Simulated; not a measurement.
**Mg2Sn: response to strain**

Take Mg₂Sn (space group Fm-3m, No. 225; a = 6.818 Å; relaxed with 0.1 eV smearing) as the base. Axes: x, y, z lie along the cube axes.

Strains are applied to the cell and any free atomic positions relax.

Calculations: PBE, no SOC.

Notes on the quantities. energy relative to the base: free energy F; pressure: mean of the normal stresses, compression positive.

| variant | energy relative to the base | pressure | volume per atom |
|---|---|---|---|
| base | 0 meV/atom | 0.0 GPa | 26.41 Å³ |
| uniaxial strain ε_zz = −3.00 % | +5.4 meV/atom | 1.3 GPa | 25.61 Å³ |
| uniaxial strain ε_zz = −2.50 % | +3.7 meV/atom | 1.1 GPa | 25.75 Å³ |
| uniaxial strain ε_zz = −1.50 % | +1.3 meV/atom | 0.6 GPa | 26.01 Å³ |
| uniaxial strain ε_zz = −1.00 % | +0.6 meV/atom | ? | 26.14 Å³ |
| uniaxial strain ε_zz = −0.50 % | +0.1 meV/atom | 0.2 GPa | 26.27 Å³ |
| uniaxial strain ε_zz = +0.50 % | +0.1 meV/atom | -0.2 GPa | 26.54 Å³ |
| uniaxial strain ε_zz = +1.50 % | +1.3 meV/atom | ? | 26.80 Å³ |
| uniaxial strain ε_zz = +2.50 % | +3.5 meV/atom | -0.9 GPa | 27.07 Å³ |
| uniaxial strain ε_zz = +3.00 % | +5.0 meV/atom | -1.1 GPa | 27.20 Å³ |

Question: Complete the table.

Answer: 
- uniaxial strain ε_zz = −1.00 %, pressure: 0.4 GPa
- uniaxial strain ε_zz = +1.50 %, pressure: -0.6 GPa

Whether these cells are dynamically stable was not tested.
